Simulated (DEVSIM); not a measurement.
Model (solved in DEVSIM): 1D drift-diffusion, Boltzmann statistics, complete ionisation; no tunnelling, impact ionisation, image-force lowering or self-heating. Metal contacts follow the ideal Schottky-Mott rule: no Fermi-level pinning, no interface dipoles.

Structure: Schottky contact on n-type InP, at 300 K.

```tsv
layer (left to right)	material	thickness (μm)	Nd (cm⁻³)	τn (s)	τp (s)
1	InP	2.40	3.5e16	7.5e-8	7.5e-8
```

Left contact: Schottky, work function 5.28 eV, emission velocity 3.9e6 cm/s. Right contact: ohmic. Voltage is applied to the left contact. Recombination: SRH at mid-gap. Mobility is μmin + (μ − μmin)/(1 + (N/Nref)^α).

This is a model device: material constants are rounded textbook-type values typed into the input, and sizes, dopings and lifetimes were drawn at random. Values at 300 K. The table also holds parameters that only a changed run uses.

| parameter | InP |
|---|---|
| gap (eV) | 1.344 |
| affinity (eV) | 4.38 |
| permittivity | 12.5 |
| Nc (cm⁻³) | 5.7e17 |
| Nv (cm⁻³) | 1.1e19 |
| μn (cm²/Vs) | 5200 |
| μp (cm²/Vs) | 170 |
| μn,min | 400 |
| μp,min | 10 |
| Nref,n | 3e17 |
| Nref,p | 4.9e17 |
| αn | 0.47 |
| αp | 0.62 |
| Cn (cm⁶/s) | 9e-31 |
| Cp (cm⁶/s) | 9e-31 |

One input was changed, with this effect: dark forward voltage at 100 A/cm² 0.691 → 0.641 V; dark forward voltage at 1 A/cm² 0.570 → 0.520 V; potential step across the device at zero bias 0.828 → 0.778 V.

### Question
Which change was it?
A) thickness of layer 1 2.4 → 0.48 μm
B) metal work function 5.28 → 5.23 eV
C) Auger recombination switched on
D) metal work function 5.28 → 5.33 eV
E) constant mobility in place of the doping-dependent one
F) minority lifetime in layer 1 7.5e-08 → 7.5e-07 s

### Answer
B, metal work function 5.28 → 5.23 eV
